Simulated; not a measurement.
What x(In) = 0.75, 8 atoms, Pmm2 does to GaN

The reference is GaN in the zinc blende structure (space group F-43m, No. 216; a = 4.498 Å).

The other end (x = 1) is InN in the zinc blende structure (space group F-43m, No. 216): 15.62 Å³/atom, gap zero; this end may not be an ambient phase.

One thing is altered: In replaces 75.0 % of the Ga, ordered in a cell of 8 atoms (starting symmetry Pmm2) and fully relaxed.

All numbers come from r2SCAN (plane waves to 500 eV, PAW, spin-orbit coupling left out). Settings: 10×5×7 k-points, 0.05 eV Fermi–Dirac smearing, for the changed cell.

Volume per atom: 14.45 Å³ (base 11.37 Å³)
Density: 6.75 g/cm³ (base 6.11 g/cm³)
Band gap: 0.20 eV (base 2.17 eV)
Gap character (in this cell's own zone, which can be folded): direct at Γ (base direct at Γ)
Valence-band top at Γ (three highest levels, from the VBM): 0.00, -0.05, -0.15 eV (base 0.00, 0.00, 0.00 eV)
Mixing energy: +0.03 eV/atom (to 0.01 eV only: unlike meshes or grids)
Deviation of the volume from the linear (Vegard-type) interpolation: -0.7 %
Mean first-shell distances: Ga–N 1.984 Å (end compound 1.948 Å), In–N 2.155 Å (end compound 2.165 Å)

These are small ordered cells, not random alloys; other orderings at the same x differ. Whether these cells are dynamically stable was not tested. The final runs are not spin-polarised. This is not the structure that GaN has at room temperature and ambient pressure. This is not the structure that InN has at room temperature and ambient pressure. The zero or small gap of In3GaN4 and InN can change with the level of theory. Labels are those of the standard path for the cell's own space group.

The program is a quantum-chemistry and plane-wave code.
